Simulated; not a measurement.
Given:

```xyz
3
Lattice="1.3345 0.7705 4.8284 -1.3345 0.7705 4.8284 0.0000 -1.5409 4.8284" Properties=species:S:1:pos:R:3 pbc="T T T"
O      0.0000     0.0000     1.5017
Si     0.0000     0.0000     7.2426
O      0.0000     0.0000    12.9835
```

No spin polarisation.

All numbers come from PBEsol-D3(BJ) (PAW; 420 eV plane waves; no SOC). Settings: 14×14×14 k-points, 0.05 eV Fermi–Dirac smearing.

Q: What is the computed gap character (in this cell's own zone, which can be folded)?

A: Indirect, Γ–S₀ (38 % along) → Γ.

Q: Predict the band gap.

A: 6.33 eV.

Each relaxation kept the symmetry of its starting cell; stability was not tested.
